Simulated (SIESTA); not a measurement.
# A short convergence ladder for BN (R3m, 2 atoms in the cell)

```
BN
1.0
    0.00000     1.79846     1.79846
    1.79846     0.00000     1.79846
    1.79846     1.79846     0.00000
B N
1 1
Direct
  0.00803   0.00803   0.00803
  0.25000   0.25000   0.25000
```

Base method: GGA PBE, numerical atomic orbitals DZP, PseudoDojo PBE standard norm-conserving potentials (rewritten from UPF to PSML) (SIESTA).

Base settings: XC.functional = GGA; XC.authors = PBE; potentials = PseudoDojo PBE standard; PAO.BasisSize = DZP; PAO.EnergyShift = 0.01 Ry; MeshCutoff = 300 Ry; kgrid.MonkhorstPack = 5 5 5; OccupationFunction = FD; ElectronicTemperature = 0.02 eV; MaxSCFIterations = 150.

**The width of Fermi-Dirac smearing**

The mesh stays at the base's, so the ladder's end is converged at best in this setting alone.

BN in the zinc-blende structure is a wide-gap insulator: at narrow widths its bands are simply full or empty, so narrowing the width further calls for no finer mesh, unlike in a metal.

Only the free energy is tabulated; the forces, too, hold steady from 0.2 eV down.

```csv
ElectronicTemperature,free energy less the last step's (meV/atom)
1 eV,-20.54
0.5 eV,-0.41
0.2 eV,0.00
0.1 eV,0.00
```

Widest ElectronicTemperature that holds the free energy within 5 meV/atom of the last step, with all finer ones: 0.5 eV; the step before is off by 21 meV/atom.

On the base run: the starting cell has typed, rounded lattice constants, without a prior relaxation at this level. Its lattice was rescaled by up to half a per cent. One atom was moved a little off its site on purpose. Values carry the incompleteness of an atom-centred basis. In the base run, with a pressure of about 11 GPa the cell is away from its equilibrium volume at this level. In the base run, forces exceed 1 eV/Å. A gap is left out here, as the k-mesh can miss the band edges.
